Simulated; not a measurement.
Step 6 of a relaxation of a melt-quenched model of amorphous Ti₂₂O₄₀. It is a model cell: composition and starting density were chosen by hand, and all elements were melted together.

```yaml
crystal:
  lattice:
    - [9.09694, 0.00000, 0.00000]
    - [0.00000, 9.09694, 0.00000]
    - [0.00000, 0.00000, 9.09694]
  atoms:
    - { symbol: Ti, position: [0.40013, 0.52143, 0.45800] }
    - { symbol: Ti, position: [0.94213, 0.66142, 0.73134] }
    - { symbol: Ti, position: [0.60118, 0.29294, 0.22967] }
    - { symbol: Ti, position: [0.69724, 0.92645, 0.62324] }
    - { symbol: Ti, position: [0.25684, 0.19717, 0.73346] }
    - { symbol: Ti, position: [0.89977, 0.98265, 0.96570] }
    - { symbol: Ti, position: [0.21708, 0.41623, 0.18894] }
    - { symbol: Ti, position: [0.80575, 0.84236, 0.22113] }
    - { symbol: Ti, position: [0.04025, 0.98491, 0.59533] }
    - { symbol: Ti, position: [0.31688, 0.49659, 0.86062] }
    - { symbol: Ti, position: [0.72672, 0.33981, 0.90861] }
    - { symbol: Ti, position: [0.70225, 0.62956, 0.48242] }
    - { symbol: Ti, position: [0.89686, 0.27592, 0.54111] }
    - { symbol: Ti, position: [0.01847, 0.62051, 0.40198] }
    - { symbol: Ti, position: [0.12995, 0.95330, 0.22202] }
    - { symbol: Ti, position: [0.31615, 0.16843, 0.36556] }
    - { symbol: Ti, position: [0.85600, 0.57205, 0.07889] }
    - { symbol: Ti, position: [0.21258, 0.84933, 0.86226] }
    - { symbol: Ti, position: [0.95876, 0.23638, 0.20513] }
    - { symbol: Ti, position: [0.51886, 0.33379, 0.67882] }
    - { symbol: Ti, position: [0.50812, 0.90664, 0.34388] }
    - { symbol: Ti, position: [0.54108, 0.01887, 0.94742] }
    - { symbol: O, position: [0.61530, 0.89998, 0.16166] }
    - { symbol: O, position: [0.84628, 0.06032, 0.55051] }
    - { symbol: O, position: [0.69756, 0.44799, 0.10418] }
    - { symbol: O, position: [0.20689, 0.33114, 0.87778] }
    - { symbol: O, position: [0.03319, 0.30565, 0.39432] }
    - { symbol: O, position: [0.03629, 0.77686, 0.26172] }
    - { symbol: O, position: [0.51777, 0.95337, 0.56121] }
    - { symbol: O, position: [0.96743, 0.87935, 0.78119] }
    - { symbol: O, position: [0.03004, 0.76027, 0.54692] }
    - { symbol: O, position: [0.22384, 0.98374, 0.71097] }
    - { symbol: O, position: [0.01195, 0.45629, 0.14602] }
    - { symbol: O, position: [0.53291, 0.43880, 0.85688] }
    - { symbol: O, position: [0.91285, 0.02182, 0.20480] }
    - { symbol: O, position: [0.87908, 0.20428, 0.99186] }
    - { symbol: O, position: [0.70609, 0.98163, 0.84140] }
    - { symbol: O, position: [0.32751, 0.91420, 0.25555] }
    - { symbol: O, position: [0.15016, 0.03407, 0.42666] }
    - { symbol: O, position: [0.04596, 0.19970, 0.66187] }
    - { symbol: O, position: [0.85376, 0.77619, 0.02063] }
    - { symbol: O, position: [0.20657, 0.54319, 0.36608] }
    - { symbol: O, position: [0.36609, 0.52961, 0.65367] }
    - { symbol: O, position: [0.89353, 0.51231, 0.55546] }
    - { symbol: O, position: [0.73177, 0.28933, 0.70831] }
    - { symbol: O, position: [0.51546, 0.12005, 0.32591] }
    - { symbol: O, position: [0.86100, 0.51614, 0.87033] }
    - { symbol: O, position: [0.40051, 0.86737, 0.92274] }
    - { symbol: O, position: [0.11700, 0.95387, 0.01042] }
    - { symbol: O, position: [0.77781, 0.26373, 0.32353] }
    - { symbol: O, position: [0.58654, 0.19718, 0.04736] }
    - { symbol: O, position: [0.45416, 0.14808, 0.79586] }
    - { symbol: O, position: [0.41057, 0.37340, 0.28562] }
    - { symbol: O, position: [0.72805, 0.84838, 0.42172] }
    - { symbol: O, position: [0.18623, 0.19443, 0.19118] }
    - { symbol: O, position: [0.59643, 0.44198, 0.49818] }
    - { symbol: O, position: [0.50046, 0.68784, 0.40548] }
    - { symbol: O, position: [0.15384, 0.65321, 0.82411] }
    - { symbol: O, position: [0.73286, 0.71979, 0.66952] }
    - { symbol: O, position: [0.30895, 0.53409, 0.06205] }
    - { symbol: O, position: [0.81740, 0.62533, 0.29987] }
    - { symbol: O, position: [0.34170, 0.26513, 0.55084] }
```

All values below come from PBE, scalar-relativistic without spin-orbit coupling (plane waves to 420 eV, PAW). Sampling: the zone centre alone; Fermi-Dirac width 0.02 eV; no spin polarisation.

Predict the force on each atom.


```json
[
 {"atom": "Ti1", "Fx": "-0.01", "Fy": "-0.01", "Fz": "0.03"},
 {"atom": "Ti2", "Fx": "-0.06", "Fy": "-0.09", "Fz": "-0.05"},
 {"atom": "Ti3", "Fx": "0.12", "Fy": "0.03", "Fz": "-0.10"},
 {"atom": "Ti4", "Fx": "0.01", "Fy": "-0.03", "Fz": "-0.02"},
 {"atom": "Ti5", "Fx": "0.04", "Fy": "0.04", "Fz": "-0.07"},
 {"atom": "Ti6", "Fx": "0.05", "Fy": "-0.27", "Fz": "0.05"},
 {"atom": "Ti7", "Fx": "-0.06", "Fy": "0.12", "Fz": "-0.10"},
 {"atom": "Ti8", "Fx": "0.10", "Fy": "-0.06", "Fz": "0.21"},
 {"atom": "Ti9", "Fx": "0.04", "Fy": "-0.05", "Fz": "-0.01"},
 {"atom": "Ti10", "Fx": "-0.01", "Fy": "-0.16", "Fz": "-0.16"},
 {"atom": "Ti11", "Fx": "0.13", "Fy": "0.18", "Fz": "0.04"},
 {"atom": "Ti12", "Fx": "0.00", "Fy": "-0.03", "Fz": "0.12"},
 {"atom": "Ti13", "Fx": "0.00", "Fy": "-0.02", "Fz": "-0.06"},
 {"atom": "Ti14", "Fx": "0.04", "Fy": "-0.07", "Fz": "-0.13"},
 {"atom": "Ti15", "Fx": "0.13", "Fy": "0.15", "Fz": "0.10"},
 {"atom": "Ti16", "Fx": "-0.07", "Fy": "-0.29", "Fz": "-0.21"},
 {"atom": "Ti17", "Fx": "0.02", "Fy": "-0.04", "Fz": "0.10"},
 {"atom": "Ti18", "Fx": "0.03", "Fy": "0.10", "Fz": "0.04"},
 {"atom": "Ti19", "Fx": "-0.04", "Fy": "-0.08", "Fz": "-0.23"},
 {"atom": "Ti20", "Fx": "-0.07", "Fy": "0.11", "Fz": "0.10"},
 {"atom": "Ti21", "Fx": "0.12", "Fy": "-0.10", "Fz": "0.05"},
 {"atom": "Ti22", "Fx": "-0.12", "Fy": "0.07", "Fz": "-0.23"},
 {"atom": "O23", "Fx": "-0.02", "Fy": "-0.06", "Fz": "-0.05"},
 {"atom": "O24", "Fx": "-0.08", "Fy": "0.06", "Fz": "-0.04"},
 {"atom": "O25", "Fx": "-0.08", "Fy": "0.01", "Fz": "-0.02"},
 {"atom": "O26", "Fx": "-0.02", "Fy": "0.02", "Fz": "-0.02"},
 {"atom": "O27", "Fx": "-0.08", "Fy": "0.11", "Fz": "0.18"},
 {"atom": "O28", "Fx": "0.06", "Fy": "-0.02", "Fz": "-0.02"},
 {"atom": "O29", "Fx": "-0.15", "Fy": "0.05", "Fz": "-0.06"},
 {"atom": "O30", "Fx": "0.01", "Fy": "0.05", "Fz": "0.03"},
 {"atom": "O31", "Fx": "0.00", "Fy": "0.17", "Fz": "0.05"},
 {"atom": "O32", "Fx": "0.01", "Fy": "0.02", "Fz": "0.06"},
 {"atom": "O33", "Fx": "0.04", "Fy": "-0.14", "Fz": "-0.01"},
 {"atom": "O34", "Fx": "0.04", "Fy": "-0.06", "Fz": "-0.03"},
 {"atom": "O35", "Fx": "-0.02", "Fy": "0.17", "Fz": "-0.06"},
 {"atom": "O36", "Fx": "-0.06", "Fy": "0.17", "Fz": "0.11"},
 {"atom": "O37", "Fx": "-0.07", "Fy": "0.08", "Fz": "0.11"},
 {"atom": "O38", "Fx": "0.03", "Fy": "0.10", "Fz": "0.06"},
 {"atom": "O39", "Fx": "-0.15", "Fy": "-0.11", "Fz": "0.20"},
 {"atom": "O40", "Fx": "0.14", "Fy": "0.02", "Fz": "0.03"},
 {"atom": "O41", "Fx": "0.02", "Fy": "0.16", "Fz": "-0.09"},
 {"atom": "O42", "Fx": "0.10", "Fy": "0.00", "Fz": "0.01"},
 {"atom": "O43", "Fx": "-0.05", "Fy": "0.01", "Fz": "-0.05"},
 {"atom": "O44", "Fx": "-0.01", "Fy": "0.06", "Fz": "-0.07"},
 {"atom": "O45", "Fx": "0.04", "Fy": "-0.06", "Fz": "-0.10"},
 {"atom": "O46", "Fx": "0.03", "Fy": "0.03", "Fz": "0.11"},
 {"atom": "O47", "Fx": "-0.08", "Fy": "-0.14", "Fz": "-0.03"},
 {"atom": "O48", "Fx": "0.06", "Fy": "0.02", "Fz": "0.00"},
 {"atom": "O49", "Fx": "-0.09", "Fy": "-0.05", "Fz": "-0.11"},
 {"atom": "O50", "Fx": "0.15", "Fy": "-0.03", "Fz": "0.01"},
 {"atom": "O51", "Fx": "-0.03", "Fy": "-0.05", "Fz": "0.13"},
 {"atom": "O52", "Fx": "0.18", "Fy": "-0.09", "Fz": "0.18"},
 {"atom": "O53", "Fx": "0.00", "Fy": "-0.04", "Fz": "0.02"},
 {"atom": "O54", "Fx": "0.01", "Fy": "0.01", "Fz": "-0.07"},
 {"atom": "O55", "Fx": "-0.11", "Fy": "0.16", "Fz": "-0.03"},
 {"atom": "O56", "Fx": "0.03", "Fy": "0.04", "Fz": "-0.06"},
 {"atom": "O57", "Fx": "-0.03", "Fy": "0.00", "Fz": "-0.01"},
 {"atom": "O58", "Fx": "-0.04", "Fy": "0.06", "Fz": "0.00"},
 {"atom": "O59", "Fx": "0.01", "Fy": "0.02", "Fz": "0.01"},
 {"atom": "O60", "Fx": "0.08", "Fy": "0.01", "Fz": "0.07"},
 {"atom": "O61", "Fx": "-0.10", "Fy": "-0.18", "Fz": "0.07"},
 {"atom": "O62", "Fx": "-0.16", "Fy": "-0.11", "Fz": "0.03"}
]
```
(forces in eV/Å)
